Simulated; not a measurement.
Starting structure for a constructed model of the (110) surface of bcc Nb, a layer of Fe in place of the second plane (bottom of the slab: a bare face, its two planes held).

```
CELL_PARAMETERS angstrom
      2.86732     0.00000     0.00000
     -0.95577     2.70334     0.00000
      0.00000     0.00000    27.50000
ATOMIC_POSITIONS crystal
  Nb 0.50000 0.50000 0.29415
  Nb 0.00000 0.00000 0.37928
  Nb 0.50000 0.50000 0.46442
  Nb 0.00000 0.00000 0.54955
  Fe 0.50000 0.50000 0.62770
  Nb 0.00000 0.00000 0.70585
```

Computed with PBE (plane waves to 420 eV, PAW).

Model: 6-atom slab, 11.3 Å thick at the start, 14x14x1 mesh, Fermi-Dirac 0.1 eV, dipole correction, 2 atoms held, the rest relaxed; held to the start's symmetry, so lower structures may exist; spin-polarised, no spin-orbit, no U. Held atoms (counted from 1): 1, 2.

Which atoms move most when this structure relaxes, how far, and what energy is gained?

the energy falls by 0.19 eV. The run ends with a moment of 1.6 μB a cell. It is one candidate, not shown to be the stable structure of the face. Moves over a fifth of the largest (Å, atoms counted from 1):

```csv
atom,Δx,Δy,Δz
Nb6,0.00,0.00,-0.43
Fe5,0.00,0.00,-0.16
```

Path of the relaxation:

| step | E − E_final (eV) | largest force component (eV/Å) |
|---|---|---|
| 1 | 0.189 | 0.950 |
| 2 | 0.033 | 0.288 |
| 3 | 0.002 | 0.066 |
| 4 | 0.000 | 0.020 |
| 5 | 0.000 | 0.001 |
